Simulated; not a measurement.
Double-hcp La was calculated with LDA (plane waves, PAW).

Numerical settings: plane-wave cutoff 520 eV, 18×18×6 k mesh (along the axes of the cell as run), Fermi–Dirac smearing of 0.038 eV (set automatically), scalar-relativistic PAW data made under PBE.

Computed at the level's own relaxed cell.

Hill averages of the elastic tensor: K = 29.6 GPa, G = 20.9 GPa. Volume 32.214 Å³/atom, mean atomic mass 138.905 u.

**Question.** Work out the density, the sound velocities of a polycrystal and the elastic Debye temperature, and Pugh's ratio at this level.

**Answer.** ρ = 1.66054 × 138.905/32.214 = 7.160 g/cm³. v_l = √[(K + 4G/3)/ρ] = 2.833 km/s and v_t = √(G/ρ) = 1.709 km/s. The mean follows from 3/v_m³ = 1/v_l³ + 2/v_t³: v_m = 1.890 km/s. Θ_D = (ħ/k_B) v_m (6π²/V)^(1/3) = 76.38 K Å s/km × 1.890 × 1.2250 Å⁻¹ = 177 K, counting all atoms of the cell. K/G = 1.42, to be set beside Pugh's rough bound of 1.75 between brittle and ductile metals.
